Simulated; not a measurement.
# A computed series for CsPbCl3: response to strain

Base system: CsPbCl₃ in the cubic perovskite structure (space group Pm-3m, No. 221; a = 5.619 Å).

Strains are applied to the cell and any free atomic positions relax.

Level of theory: plane-wave PAW DFT at the PBEsol level (unnamed code 420 eV), without spin-orbit coupling.

| isotropic strain (%) | band gap (eV) |
|---|---|
| 0 | 1.83 |
| 0.6 | ? |
| 1.2 | 1.98 |
| 1.8 | 2.05 |
| 2.4 | 2.12 |
| 3 | 2.18 |

### Question
Fit E_g = E₀ + Dε (ε in %) to the rows shown and predict the withheld row.

### Answer
Least squares on the printed values gives E₀ = 1.83 eV, D = 117 meV per % of strain (largest residual 0.01 eV); this predicts 1.91 eV, and the run gives 1.91 eV, in agreement.

With Pb present, leaving out spin-orbit coupling can change the band edges. Whether these cells are dynamically stable was not tested. Many cubic perovskites are stable only at high temperature; tilts and polar distortions were not tested. This is not the structure that CsPbCl3 has at room temperature and ambient pressure.
